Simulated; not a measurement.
Consider this model of amorphous titania (Ti$_{36}$O$_{72}$).

```
CELL_PARAMETERS angstrom
     10.72934     0.09749     0.21865
      0.09749    10.89352     0.02418
      0.21865     0.02418    10.93013
ATOMIC_POSITIONS crystal
  Ti 0.09442 0.04465 0.01659
  Ti 0.25050 0.60865 0.34699
  Ti 0.27457 0.32821 0.64525
  Ti 0.03399 0.58234 0.03330
  Ti 0.92530 0.63548 0.35419
  Ti 0.42634 0.65207 0.58690
  Ti 0.73728 0.66220 0.00978
  Ti 0.46269 0.63512 0.11772
  Ti 0.20930 0.76219 0.82360
  Ti 0.65789 0.12732 0.11968
  Ti 0.01504 0.37900 0.47569
  Ti 0.23460 0.86028 0.18414
  Ti 0.18319 0.33280 0.18654
  Ti 0.08000 0.32998 0.91236
  Ti 0.78056 0.95111 0.88476
  Ti 0.93641 0.18512 0.23218
  Ti 0.90403 0.87753 0.11111
  Ti 0.94644 0.86377 0.63454
  Ti 0.08906 0.62449 0.58401
  Ti 0.96512 0.15907 0.71456
  Ti 0.71171 0.49112 0.48922
  Ti 0.67625 0.03682 0.62461
  Ti 0.38201 0.10391 0.18666
  Ti 0.24050 0.15097 0.45300
  Ti 0.66960 0.39523 0.17486
  Ti 0.79529 0.95778 0.36099
  Ti 0.21496 0.02330 0.75027
  Ti 0.57890 0.34794 0.71797
  Ti 0.45670 0.88942 0.75332
  Ti 0.47325 0.94704 0.42746
  Ti 0.55445 0.24663 0.44436
  Ti 0.53340 0.11581 0.87486
  Ti 0.57770 0.70542 0.35079
  Ti 0.44741 0.36896 0.01631
  Ti 0.84941 0.47335 0.77509
  Ti 0.45001 0.62249 0.84125
  O  0.01135 0.48838 0.63997
  O  0.18555 0.75852 0.31453
  O  0.10011 0.14527 0.85531
  O  0.74005 0.64084 0.37606
  O  0.26710 0.60361 0.52022
  O  0.19039 0.34153 0.50173
  O  0.47431 0.28568 0.86121
  O  0.53631 0.16206 0.25540
  O  0.59513 0.16709 0.70909
  O  0.08468 0.85432 0.10451
  O  0.07846 0.55268 0.41994
  O  0.94178 0.30394 0.80770
  O  0.38433 0.52479 0.96903
  O  0.61165 0.95580 0.80372
  O  0.75185 0.00287 0.18674
  O  0.73690 0.84677 0.00682
  O  0.97541 0.48768 0.90937
  O  0.23960 0.16529 0.64219
  O  0.99112 0.03840 0.16548
  O  0.16504 0.02206 0.43745
  O  0.33319 0.74902 0.10774
  O  0.60820 0.29864 0.05141
  O  0.66154 0.33608 0.55833
  O  0.52979 0.95256 0.59469
  O  0.54812 0.57774 0.48927
  O  0.99022 0.59359 0.21189
  O  0.77342 0.53439 0.62920
  O  0.84452 0.84006 0.76084
  O  0.92905 0.97954 0.96198
  O  0.60488 0.70673 0.18291
  O  0.24595 0.02595 0.09814
  O  0.78322 0.60536 0.86159
  O  0.65865 0.11220 0.47008
  O  0.88515 0.10002 0.36563
  O  0.04079 0.30285 0.30634
  O  0.16444 0.92566 0.88355
  O  0.70095 0.10233 0.94945
  O  0.24299 0.46751 0.25320
  O  0.41953 0.63304 0.29831
  O  0.87284 0.46004 0.41163
  O  0.96661 0.24729 0.56851
  O  0.08058 0.75060 0.70238
  O  0.14731 0.67062 0.94713
  O  0.38007 0.79196 0.87652
  O  0.30306 0.63346 0.73733
  O  0.06946 0.22291 0.06907
  O  0.04947 0.00033 0.67067
  O  0.88534 0.82969 0.28827
  O  0.49341 0.07998 0.04660
  O  0.37805 0.95196 0.27333
  O  0.75748 0.51810 0.10728
  O  0.80861 0.93091 0.53386
  O  0.26647 0.20254 0.28318
  O  0.78678 0.24908 0.17616
  O  0.38486 0.04682 0.82020
  O  0.56523 0.66401 0.96507
  O  0.50575 0.46801 0.15050
  O  0.96514 0.72926 0.51360
  O  0.62472 0.37483 0.34481
  O  0.33045 0.27402 0.08395
  O  0.13253 0.43521 0.05196
  O  0.52211 0.73345 0.69762
  O  0.29287 0.88858 0.67829
  O  0.62192 0.88093 0.36305
  O  0.81993 0.08151 0.72908
  O  0.49756 0.50321 0.72521
  O  0.43300 0.78586 0.46902
  O  0.41511 0.11392 0.45655
  O  0.90670 0.71351 0.04466
  O  0.20779 0.36456 0.80119
  O  0.71291 0.37744 0.80497
  O  0.43402 0.31906 0.57725
```

Methods: PBE, scalar-relativistic without spin-orbit coupling; r2SCAN, scalar-relativistic without spin-orbit coupling. Neutral PBE cell, which sets geometry, pressure and energy: sampling: a 2×2×2 Γ-centred mesh; Fermi-Dirac width 0.02 eV; no spin polarisation.

A CHGNet melt-quench gave the starting glass, which DFT then relaxed. O atoms were pushed apart under 1.9 Å during the dynamics, to hinder bonds among them. The hot cell started wider than the set density and was brought back towards it in steps. It is the lowest in DFT energy of 4 quenches. It is a model cell: composition and starting density were chosen by hand, and all elements were melted together. No dispersion term was used. A short ab initio anneal came between quench and relaxation. Its density started from a set value of 3.74 and ended at 3.74 g/cm³. The quench (nominally 99 K/ps over its main leg) was far faster than any real one, so the model tends to hold more defects than a real film. A cell of this size samples the disorder only roughly. The volume was held where the preparation left it and the shape relaxed.

Question: Give the pressure, the energy against reference phases and the spacing of the highest filled and lowest empty levels.

Answer: 
```yaml
Pressure on a 2×2×2 Γ-centred mesh: 2.27 GPa
Largest force and stress component on that mesh (the relaxation ran on the zone centre alone): 0.04 eV/Å and 2.3 GPa
Energy relative to anatase TiO2 (lowest mix at this level among the phases computed, not always the ambient ones): 0.141 eV/atom
Gap between localised states on a 2×2×2 Γ-centred mesh (PBE): 2.38 eV
Gap between localised states at the zone centre (PBE): 2.43 eV
Gap between localised states at the zone centre (r2SCAN): 2.74 eV
Distance between the nearest levels spread over more than a fifth of the atoms or a third of the atoms of their main element (six at least) (PBE, zone centre): 2.83 eV
```

Question: At PBE and the zone centre, how localised are the states just below and above the Fermi level (participation number: the atoms over which a state spreads)?

Answer: The highest filled state is spread over 7.0 atoms' worth, largest on O46, with weights by element (charge in smoothed Voronoi cells) O 0.90, Ti 0.10. The lowest empty state is spread over 9.4 atoms' worth, largest on Ti31, with weights by element (charge in smoothed Voronoi cells) Ti 0.81, O 0.19.

At PBE the levels at both edges of the gap are localised (band-tail or defect states), and the nearest spread-out levels lie 2.8 eV apart at the zone centre.

Bonds are counted up to Ti-Ti 3.12 Å, Ti-O 2.52 Å, O-O 1.58 Å. Two cations that share two anions don't count as bonded, nor two that share one unless they lie closer than Ti-Ti 3.04 Å.

Added carriers, by the program with PBE, scalar-relativistic without spin-orbit coupling on the zone centre alone. Charged cells keep the cell fixed and stand in a uniform background, with no image correction, at a width of 0.01 eV; where the count is odd the moment is locked at 1 μB, unless the neutral cell bore moments. Each starts from the undistorted neutral geometry alone. PBE's self-interaction favours spread-out carriers, so it can miss traps that a hybrid finds.

Question: What happens at PBE when the cell takes an extra electron and the atoms relax?

Answer: Relaxation lowers the charged cell by 0.08 eV. The largest moves are O98 0.05 Å, O103 0.04 Å, O108 0.03 Å, O95 0.03 Å. The level that holds the added charge spreads over 12.5 atoms' worth, most on Ti31 (weight 0.17): a partly localised carrier. No bond crosses its cut-off with a change of over 0.15 Å (metal-metal contacts aside). Made neutral again at that geometry, the cell lies +0.11 eV from the neutral start.

Question: What happens at PBE when the cell takes a hole and the atoms relax?

Answer: Relaxation lowers the charged cell by 0.37 eV. The largest moves are O55 0.17 Å, Ti12 0.16 Å, O79 0.14 Å, Ti17 0.14 Å. The level that was emptied spreads over 3.3 atoms' worth, most on O46 (weight 0.49): a localised (trapped) carrier, which neighbours of that atom can share. No bond crosses its cut-off with a change of over 0.15 Å (metal-metal contacts aside). Made neutral again at that geometry, the cell lies +0.86 eV from the neutral start.

A PBE run started with 1 μB on atoms that lack a bond or may hold spare charge lost its moments; other starts weren't tried.
